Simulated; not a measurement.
A thermal frame of KZnF3 (cubic perovskite), cell K8Zn8F24, with the crystal as the starting point [in the run: it stayed crystalline; mean temperature 570 K (target 570 K); density 3.65 g/cm³, volume +11 % from the start crystal's], from MD with PBE at 570 K. Computed with PBE (plane waves, PAW).

```
Item                                               Value
-----------------  -------------------------------------
plane-wave cutoff                                 420 eV
k-points                                          Γ only
Fermi-Dirac width                               0.049 eV
spin               not polarised; no spin-orbit coupling
```

A check of the k-sampling: on the last frame of the same run a denser mesh moved the PBE forces by 0.007 eV/Å rms, the static pressure by 0.02 GPa and the free energy by 0 meV/atom.

```xyz
40
Lattice="8.3756 0.0000 0.0000 0.0000 8.3756 0.0000 0.0000 0.0000 8.3756" Properties=species:S:1:pos:R:3:forces:R:3 pbc="T T T"
F     2.3800   -0.2361    2.3447   0.007  -0.164  -0.255
F     0.2783    1.6530    2.1147   0.492   0.387  -0.060
F     2.5312    1.7849   -0.0073  -0.291   0.089   0.436
K     0.1725   -0.2214    0.0603   0.208  -0.150  -0.011
Zn    2.3344    1.9107    2.1611  -0.309  -0.131   0.358
F     2.5212   -0.1585    6.0962  -0.610  -0.339   0.794
F     0.2177    1.7501    6.5025  -0.663  -0.453  -0.079
F     2.5198    2.0319    4.3014  -0.637  -0.158  -0.144
K     0.4929   -0.4226    4.3154  -0.347  -0.044  -0.061
Zn    2.2167    1.7847    6.3611   0.668   0.397  -0.451
F     2.3578    4.0872    2.2562  -0.336  -0.352  -0.369
F     0.1656    6.1629    1.8322   0.547  -0.301   0.235
F     2.4728    6.2739    0.0733   0.152   0.119   1.107
K     0.0575    3.8529   -0.1293   0.406   0.183   0.360
Zn    2.4312    6.0607    2.2184  -0.879   0.202   0.325
F     1.9172    3.8619    6.2986   0.609   0.194   0.401
F     0.2044    5.9708    6.4384   0.073   0.553   0.186
F     2.4666    6.0579    4.3933  -0.557  -0.262  -0.247
K     0.2260    3.7749    4.0317   0.007   0.314   0.419
Zn    2.2874    5.8749    6.6558  -0.660  -0.209  -2.376
F     6.6805   -0.3213    2.1957  -0.577   0.398  -0.283
F     4.2406    2.0086    2.2306   1.172  -0.197  -0.411
F     6.4730    1.7895    0.1861  -0.137  -0.185  -0.675
K     4.4095   -0.1392    0.3007  -0.184   0.009  -0.169
Zn    6.5883    1.7700    2.0883  -0.168   0.229   1.822
F     6.3824   -0.2280    6.1599   0.138  -0.310   0.422
F     4.4857    1.7859    6.2917  -0.153   0.345   0.325
F     6.5028    2.0524    4.1453   0.128  -0.362  -0.140
K     4.2694   -0.5039    4.4268   0.411   0.514  -0.467
Zn    6.4168    1.7622    6.3867   0.652   0.662  -0.766
F     6.6613    3.9474    2.1362  -0.194   0.133  -0.372
F     4.3751    6.0486    2.3209   1.107   0.023  -0.443
F     6.3624    5.9412   -0.0234  -0.280   0.346  -0.571
K     4.6925    3.8503    0.1972  -0.423  -0.069  -0.067
Zn    6.5187    6.0531    1.9110   0.293  -0.214   1.522
F     6.7294    3.8434    6.5095  -0.890  -0.093  -0.429
F     4.3253    5.7931    6.2920   0.240   0.006   0.392
F     6.6155    6.0734    4.2423  -0.233  -0.224   0.244
K     4.4840    3.9805    4.4110  -0.129  -0.355  -0.383
Zn    6.2865    6.1042    6.2485   1.345  -0.531  -0.119
```

```
Property                                                                                    Value
---------------------------------------------------------------------------  --------------------
free energy on this k-sampling (the code's own zero, frozen cores included)           -58287.8 eV
static pressure (no kinetic part)                                                       -0.85 GPa
rms force component                                                                    0.523 eV/Å
largest force                                                                2.47 eV/Å on atom 20
Kohn-Sham gap at the supercell's Γ point                                                  3.46 eV
```

Static stress tensor (GPa, compression positive):
```
-0.42  -0.02   0.15
-0.02  -1.28   0.35
 0.15   0.35  -0.86
```
